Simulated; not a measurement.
SiH3 on the (0001) surface of wurtzite GaN (2x2 N adatom at H3; a constructed slab, bottom: 3 H on 4 bottom sites), one in a cell of 36 Å², energies for each. Energies are against SiH4(g) − ½ H2(g), without zero-point or thermal terms; each row is named by its start (#2, #3: further inequivalent places of a kind).

Host crystal: wurtzite GaN, with a band gap (PBE, scalar-relativistic without spin-orbit coupling).

Level of theory: PBE (plane waves to 420 eV, PAW).

Slab: 48 atoms, 13.4 Å thick at the start with caps and adatoms under the adsorbate (thin: gaps and levels are the slab's own); k 4x4x1, smearing 0.01 eV, dipole-corrected; 23 atoms held, the rest relaxed; each run with such symmetry as its start has; spin-polarised, no spin-orbit, no U, no dispersion correction.

A negative adsorption energy means that the adsorbate is more stable on the surface than in its reference. Starts that drift may end in the same place. Heights count from the host atoms within 0.3 Å of the top one.

```
starting site                        E_ads (eV)  height (Å)  nearest host atom (Å)  bonded to  Δ work function (eV)  lateral drift (Å)  moment (μB)
-----------------------------------  ----------  ----------  ---------------------  ---------  --------------------  -----------------  -----------
top N                                     -1.75        1.75                 N 1.75          N                 -1.58                0.0          0.0
over Ga at depth 1.1 Å                    -1.75        1.75                 N 1.75          N                 -1.59                1.7          0.0
over Ga at depth 1.1 Å #2                 -1.75        1.75                 N 1.75          N                 -1.59                1.6          0.0
hollow N-N-N over Ga at depth 1.8 Å       -0.11        1.30                Ga 2.43         Ga                     –                0.0          1.0
```
